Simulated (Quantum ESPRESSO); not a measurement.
## Input and output of a self-consistent single point for TlPPt₅ (P4/mmm, 7 atoms in the cell) (Quantum ESPRESSO)

Level of theory: LDA (PZ), GBRV 1.5 ultrasoft (LDA) pseudopotentials (plane waves; Quantum ESPRESSO).

Input as run:

```fortran
&control
   calculation = 'scf',
   prefix = 'TlPPt5',
   outdir = './tmp',
   pseudo_dir = './',
   tprnfor = .true.,
   tstress = .true.,
/
&system
   ibrav = 0,
   nat = 7,
   ntyp = 3,
   ecutwfc = 40,
   ecutrho = 320,
   occupations = 'smearing',
   smearing = 'fermi-dirac',
   degauss = 0.0073499,
/
&electrons
   conv_thr = 1.0d-9,
   mixing_beta = 0.3,
/
ATOMIC_SPECIES
Tl   204.3800  tl_lda_v1.2.uspp.F.UPF
P     30.9738  p_lda_v1.5.uspp.F.UPF
Pt   195.0840  pt_lda_v1.4.uspp.F.UPF
CELL_PARAMETERS angstrom
   3.975680000     0.000000000     0.000000000
   0.000000000     3.975680000     0.000000000
   0.000000000     0.000000000     7.153790000
ATOMIC_POSITIONS crystal
Tl    0.500000000    0.500000000    0.000000000
P     0.000000000    0.000000000    0.500000000
Pt    0.000000000    0.500000000    0.302980000
Pt    0.000000000    0.500000000    0.697020000
Pt    0.500000000    0.000000000    0.302980000
Pt    0.500000000    0.000000000    0.697020000
Pt    0.000000000    0.000000000    0.000000000
K_POINTS automatic
5 5 3  0 0 0
```

Output (repeated stretches shortened):

```
     Message from routine setup:
     using ibrav=0 with symmetry is DISCOURAGED, use correct ibrav instead
     G-vector sticks info
     --------------------
     sticks:   dense  smooth     PW     G-vecs:    dense   smooth      PW
     Sum        1441     717    213                73781    26043    4129

     bravais-lattice index     =            0
     lattice parameter (alat)  =       7.5129  a.u.
     unit-cell volume          =     763.0546 (a.u.)^3
     number of atoms/cell      =            7
     number of atomic types    =            3
     number of electrons       =        98.00
     number of Kohn-Sham states=           59
     kinetic-energy cutoff     =      40.0000  Ry
     charge density cutoff     =     320.0000  Ry
     scf convergence threshold =      1.0E-09
     mixing beta               =       0.3000
     number of iterations used =            8  plain     mixing
     Exchange-correlation=  SLA  PZ   NOGX NOGC
                           (   1   1   0   0   0   0   0)

     crystal axes: (cart. coord. in units of alat)
               a(1) = (   1.000000   0.000000   0.000000 )
               a(2) = (   0.000000   1.000000   0.000000 )
               a(3) = (   0.000000   0.000000   1.799388 )

     reciprocal axes: (cart. coord. in units 2 pi/alat)
               b(1) = (  1.000000  0.000000  0.000000 )
               b(2) = (  0.000000  1.000000  0.000000 )
               b(3) = (  0.000000  0.000000  0.555745 )

     ./tl_lda_v1.2.uspp.F.UPF
     Pseudo is Ultrasoft + core correction, Zval = 13.0
     Using radial grid of  899 points,  6 beta functions with:
     Q(r) pseudized with  6 coefficients,  rinner =    1.100   1.100   1.100
                                                       1.100   1.100

     ./p_lda_v1.5.uspp.F.UPF
     Pseudo is Ultrasoft + core correction, Zval =  5.0
     Using radial grid of  903 points,  6 beta functions with:
     Q(r) pseudized with  8 coefficients,  rinner =    1.300   1.300   1.300
                                                       1.300   1.300

     ./pt_lda_v1.4.uspp.F.UPF
     Pseudo is Ultrasoft + core correction, Zval = 16.0
     Using radial grid of  985 points,  6 beta functions with:
     Q(r) pseudized with  8 coefficients,  rinner =    1.300   1.300   1.300
                                                       1.300   1.300

     atomic species   valence    mass     pseudopotential
     Tl               13.00   204.38000     Tl( 1.00)
     P                 5.00    30.97380     P ( 1.00)
     Pt               16.00   195.08400     Pt( 1.00)

     16 Sym. Ops., with inversion, found

   Cartesian axes

     site n.     atom                  positions (alat units)
         1        Tl     tau(   1) = (   0.5000000   0.5000000   0.0000000  )
         2        P      tau(   2) = (   0.0000000   0.0000000   0.8996939  )
         3        Pt     tau(   3) = (   0.0000000   0.5000000   0.5451785  )
         4        Pt     tau(   4) = (   0.0000000   0.5000000   1.2542093  )
         5        Pt     tau(   5) = (   0.5000000   0.0000000   0.5451785  )
         6        Pt     tau(   6) = (   0.5000000   0.0000000   1.2542093  )
         7        Pt     tau(   7) = (   0.0000000   0.0000000   0.0000000  )

     number of k points=    12  Fermi-Dirac smearing, width (Ry)=  0.0073
                       cart. coord. in units 2pi/alat
        k(    1) = (   0.0000000   0.0000000   0.0000000), wk =   0.0266667
        k(    2) = (   0.0000000   0.0000000   0.1852482), wk =   0.0533333
        k(    3) = (   0.0000000   0.2000000   0.0000000), wk =   0.1066667
   [... 9 lines left out ...]

     Dense  grid:    73781 G-vectors     FFT dimensions: (  45,  45,  80)

     Smooth grid:    26043 G-vectors     FFT dimensions: (  32,  32,  60)

     Initial potential from superposition of free atoms

     starting charge      95.4964, renormalised to      98.0000

     negative rho (up, down):  9.660E-01 0.000E+00

     Self-consistent Calculation

     iteration #  1     ecut=    40.00 Ry     beta= 0.30
     Davidson diagonalization with overlap
     ethr =  1.00E-02,  avg # of iterations =  2.3

     negative rho (up, down):  9.284E-01 0.000E+00

     total energy              =   -1213.85285076 Ry
     estimated scf accuracy    <       5.20872804 Ry

     iteration #  2     ecut=    40.00 Ry     beta= 0.30
     Davidson diagonalization with overlap
     ethr =  5.32E-03,  avg # of iterations =  2.0

     negative rho (up, down):  9.202E-01 0.000E+00

     total energy              =   -1214.43934227 Ry
     estimated scf accuracy    <       0.63236903 Ry

     iteration #  3     ecut=    40.00 Ry     beta= 0.30
     Davidson diagonalization with overlap
     ethr =  6.45E-04,  avg # of iterations =  2.1

     negative rho (up, down):  9.176E-01 0.000E+00

     total energy              =   -1214.48881927 Ry
     estimated scf accuracy    <       0.74364315 Ry

   [... 8 blocks of this kind left out ...]

     iteration # 12     ecut=    40.00 Ry     beta= 0.30
     Davidson diagonalization with overlap
     ethr =  3.37E-11,  avg # of iterations =  2.4

     negative rho (up, down):  9.116E-01 0.000E+00

     total energy              =   -1214.58080521 Ry
     estimated scf accuracy    <       0.00000002 Ry

     iteration # 13     ecut=    40.00 Ry     beta= 0.30
     Davidson diagonalization with overlap
     ethr =  1.61E-11,  avg # of iterations =  2.3

     negative rho (up, down):  9.116E-01 0.000E+00

     End of self-consistent calculation

          k = 0.0000 0.0000 0.0000 (  3283 PWs)   bands (ev):

   -34.0729 -34.0729 -34.0591 -34.0591 -33.9343 -33.8897 -33.8323 -33.7839
   -33.7078 -33.7078 -33.6989 -33.6989 -33.3852 -33.3780 -33.3780   5.3637
     7.2220   7.2826   7.2908   7.4450   7.4450   9.2193  10.0886  12.2033
    12.2033  13.1406  13.2155  13.2882  13.6404  13.7579  14.2606  14.5289
    14.5289  15.9809  15.9809  16.2245  16.2366  16.5803  17.0070  17.1410
    17.1410  17.6849  17.6946  17.6946  17.6987  17.8979  18.3316  18.3316
    19.0835  19.1400  20.7678  21.0957  23.3211  23.5656  23.5656  23.6268
    24.1115  24.1115  25.5865

          k = 0.0000 0.0000 0.1852 (  3255 PWs)   bands (ev):

   -34.0715 -34.0715 -34.0606 -34.0606 -33.9395 -33.8894 -33.8255 -33.7842
   -33.7078 -33.7078 -33.6988 -33.6988 -33.3867 -33.3780 -33.3780   5.4415
     7.2295   7.2832   7.2912   7.4413   7.4413   8.7242  10.5259  12.2071
    12.2071  12.6955  13.2803  13.4339  13.6445  14.0891  14.5433  14.7977
    14.7977  15.6599  15.9526  16.0668  16.0668  16.3486  16.3486  16.7890
    17.0175  17.2246  17.2246  17.6668  17.8077  18.5351  19.0842  19.1397
    19.8898  19.8898  19.8916  21.6973  21.9566  21.9566  23.0251  23.3265
    25.4513  25.4513  26.3040

   [... 10 blocks of this kind left out ...]

     the Fermi energy is    18.9710 ev

!    total energy              =   -1214.58080522 Ry
     estimated scf accuracy    <          6.3E-10 Ry
     smearing contrib. (-TS)   =      -0.00384888 Ry
     internal energy E=F+TS    =   -1214.57695634 Ry

     The total energy is F=E-TS. E is the sum of the following terms:
     one-electron contribution =    -170.22829022 Ry
     hartree contribution      =     167.45842597 Ry
     xc contribution           =    -352.16236434 Ry
     ewald contribution        =    -859.64472776 Ry

     convergence has been achieved in  13 iterations

     negative rho (up, down):  9.116E-01 0.000E+00

     Forces acting on atoms (cartesian axes, Ry/au):

     atom    1 type  1   force =     0.00000000    0.00000000    0.00000000
     atom    2 type  2   force =     0.00000000    0.00000000    0.00000000
     atom    3 type  3   force =     0.00000000    0.00000000    0.00012341
     atom    4 type  3   force =     0.00000000    0.00000000   -0.00012341
     atom    5 type  3   force =     0.00000000    0.00000000    0.00012341
     atom    6 type  3   force =     0.00000000    0.00000000   -0.00012341
     atom    7 type  3   force =     0.00000000    0.00000000    0.00000000

     Total force =     0.000247     Total SCF correction =     0.000101
     SCF correction compared to forces is large: reduce conv_thr to get better values

     negative rho (up, down):  9.116E-01 0.000E+00
          total   stress  (Ry/bohr**3)                   (kbar)     P=      -96.89
  -0.00067594   0.00000000   0.00000000          -99.43        0.00        0.00
   0.00000000  -0.00067594   0.00000000            0.00      -99.43        0.00
   0.00000000   0.00000000  -0.00062400            0.00        0.00      -91.79

   JOB DONE.
```

The run converged in 13 iterations.

The starting cell comes from a database of computed structures (which also holds hypothetical and non-ambient phases and stackings), without a prior relaxation at this level. Spin polarisation is off. With a pressure of about -10 GPa the cell is away from its equilibrium volume at this level.

Cost on one core of a shared machine: roughly 2 min.
